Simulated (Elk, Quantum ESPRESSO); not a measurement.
# Equation of state of AlB2-type ZrB2 (space group 191): energy against volume (Elk, LDA)

```yaml
crystal:
  lattice:
    - [3.04671, 0.00000, 0.00000]
    - [-1.52335, 2.63853, 0.00000]
    - [0.00000, 0.00000, 3.39271]
  atoms:
    - { symbol: Zr, position: [0.00000, 0.00000, 0.00000] }
    - { symbol: B, position: [0.66667, 0.33333, 0.50000] }
    - { symbol: B, position: [0.33333, 0.66667, 0.50000] }
```

Level of theory: LDA (PW92), all-electron FP-LAPW, Elk's shipped species files, default APW+lo basis in Elk 10.2.4. Settings: xctype = 3; rgkmax = 7.98; stype = 3; swidth = 0.00183747 Ha; ngridk = 22 22 17; rmtscf = 0.86; sphere radii = {Zr: 2.236, B: 1.548} bohr. The cell above is the first row's. The rows scale it uniformly. In all rows fractional positions and the k mesh are held. E is the free energy at the stated smearing, counted from the lowest row.

| V (Å^3/atom) | E (meV/atom) |
|---|---|
| 9.0911 | 65.46 |
| 9.2888 | 36.62 |
| 9.4864 | 16.65 |
| 9.6840 | 4.69 |
| 9.8817 | 0.00 |
| 10.0793 | 1.89 |
| 10.2769 | 9.74 |
| 10.4746 | ? |

Question: Fit E against V with the third-order Birch-Murnaghan form, a cubic in V^(-2/3), and predict the withheld value at V = 10.4746.

Answer: With u = V^(-2/3) - 0.220, the rows have u = 0.009574, 0.006305, 0.003151, 0.000105, -0.002840, -0.005688, -0.008444. Least squares gives E = 4.410 + 2658.48·u + 389018·u² - 68761·u³. Residuals (row less fit): 0.000, 0.001, 0.003, -0.003, 0.001, 0.003, -0.001; standard error 0.003 (degrees of freedom: 3). Its minimum lies at u = -0.003414, so V0 = (0.216586)^(-3/2) = 9.921. There d²E/du² = 779400 and d³E/du³ = -412600, so B0 = (4/9) × 9.921^(-7/3) × 779400 × 0.160218 = 262 GPa (the last factor turns the table's units into GPa), and B0' = 4 + (2/3) × 0.216586 × (-412600)/779400 = 3.9. At the withheld row, u = -0.011114, so E = 4.410 + 2658.48 × (-0.011114) + 389018 × (-0.011114)² - 68761 × (-0.011114)³ = 23.010 meV/atom. The calculation gives 22.97 meV/atom, 0.040 meV/atom below the prediction (0.1 % of the range of E in the table). The row lies outside the fitted rows, so this is an extrapolation. From the scatter of the fitted rows alone, a prediction at this place has a standard error of 0.009 meV/atom, so the miss is 4.6 times that.

Carrying the step between the two nearest rows on in a straight line would have given 17.59, off by 5.38; series whose last step already gives the withheld value aren't shown. The scan was laid around a cell of about the measured size, scaled by a guess for this functional; axis ratios and inner coordinates come from that cell. The runs keep the symmetry of the cell, so they don't test it for distortions. A plane-wave scan with LDA in another parametrisation, PZ (Quantum ESPRESSO, GBRV), gives V0 = 9.90 Å^3/atom and B0 = 260 GPa; a Birch-Murnaghan fit to all rows here lies 0.2 % from it in V0 and 1 % in B0; the two differ in basis, in the parametrisation of LDA and in the treatment of the cores, and may differ in mesh. Values depend on the basis (sphere radii, cutoffs, local orbitals), which need not be converged. The shape of the cell and the inner coordinates aren't relaxed, so V0 and B0 belong to this uniform scaling; a relaxed crystal lies no higher in energy and is usually softer. Sphere radii are the same in all rows. 1 of the planned runs didn't end soundly and are left out. Cutoffs and mesh are single choices, not tested for convergence of this quantity. Series with a scatter that would blur these digits, or in which a gap closes, are not shown. Nor are scans whose minimum lies at an end fitted in this form.

Terms beyond the fitted order, or numerical noise in single rows, can give a miss of this size; the table doesn't tell which.
